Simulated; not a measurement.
## Mo(P,N): Mo₂NP

A 16-atom cell of Mo(P,N) started in the WC type structure, site fractions P 0.500, N 0.500, short-range order +0.50 in the first shell of the mixed sites (0 is random, a negative value favours unlike neighbours), space group P-6m2 at the end, an ordered arrangement that its symmetry holds.

The mixing enthalpy is taken against the end members in the WC type type (which need not be the stable form of MoP and MoN), relaxed in the same cell and mesh.

These are PBE (plane waves to 420 eV, PAW) values and carry that method's errors. Spin–orbit coupling is left out; the runs are not spin-polarised. Its k-point mesh 7×7×6, Fermi–Dirac width 0.05 eV.

```
Item                                                                                                    Value
----------------------------------------------------------  -------------------------------------------------
volume per atom                                                                                      12.22 Å³
Mo–N bonds                                                       2.228 Å on average, from 2.227 to 2.228 (24)
Mo–P bonds                                                       2.440 Å on average, from 2.439 to 2.440 (24)
mixing enthalpy per site of the mixed sublattice                                                      228 meV
departure of the mean lattice parameter from Vegard's line  under 0.15 %, inside the noise of the relaxations
```

```yaml
crystal:
  lattice:
    - [-3.02427, 5.23474, -0.00036]
    - [-3.02427, -5.23474, -0.00036]
    - [3.02503, 0.00000, 6.17678]
  atoms:
    - { symbol: Mo, position: [0.98693, 0.48686, 0.97406] }
    - { symbol: Mo, position: [0.26314, 0.76307, 0.52594] }
    - { symbol: Mo, position: [0.48693, 0.48686, 0.97406] }
    - { symbol: Mo, position: [0.76314, 0.76307, 0.52594] }
    - { symbol: Mo, position: [0.98693, 0.98686, 0.97406] }
    - { symbol: Mo, position: [0.26314, 0.26307, 0.52594] }
    - { symbol: Mo, position: [0.48693, 0.98686, 0.97406] }
    - { symbol: Mo, position: [0.76314, 0.26307, 0.52594] }
    - { symbol: P, position: [0.95827, 0.29173, 0.25000] }
    - { symbol: N, position: [0.20834, 0.54166, 0.75000] }
    - { symbol: P, position: [0.45827, 0.29173, 0.25000] }
    - { symbol: N, position: [0.70834, 0.54166, 0.75000] }
    - { symbol: P, position: [0.95827, 0.79173, 0.25000] }
    - { symbol: N, position: [0.20834, 0.04166, 0.75000] }
    - { symbol: P, position: [0.45827, 0.79173, 0.25000] }
    - { symbol: N, position: [0.70834, 0.04166, 0.75000] }
```
